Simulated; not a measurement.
**A computed series for CrAs: response to strain**

The parent structure is CrAs in the NiAs type structure (space group P6_3/mmc, No. 194; a = 3.5751 Å, c = 5.5202 Å; ferromagnetic; a cell from a computed database, its experimental status unchecked; relaxed with 0.1 eV smearing). Axes: x lies along a and z along c of the hexagonal cell.

Strains are applied to the cell and any free atomic positions relax; under biaxial strain the out-of-plane vector relaxes too.

Level of theory: Kohn–Sham DFT with the PBEsol functional, run with PAW and 420 eV plane waves, scalar-relativistic without spin-orbit coupling.

Notes on the quantities. energy relative to the base: free energy F; pressure: mean of the normal stresses, compression positive.

```tsv
case	energy relative to the base	volume per atom	pressure
base	0 meV/atom	15.28 Å³	0.0 GPa
biaxial strain −0.86 %, plane normal [001], relaxed out of plane	–	15.11 Å³	1.1 GPa
uniaxial strain ε_xx = −2.57 %	+5.3 meV/atom	14.88 Å³	2.9 GPa
uniaxial strain ε_yy = −0.78 %	+0.5 meV/atom	15.16 Å³	0.9 GPa
uniaxial strain ε_zz = −5.77 %	+38 meV/atom	14.39 Å³	8.7 GPa
tensor shear ε_xy = −3.88 %	+13 meV/atom	15.25 Å³	-0.2 GPa
```

The magnetic state is the one reached from the starting moments; the real material's order can differ, and small cells can't hold many antiferromagnetic ones. Whether these cells are dynamically stable was not tested.
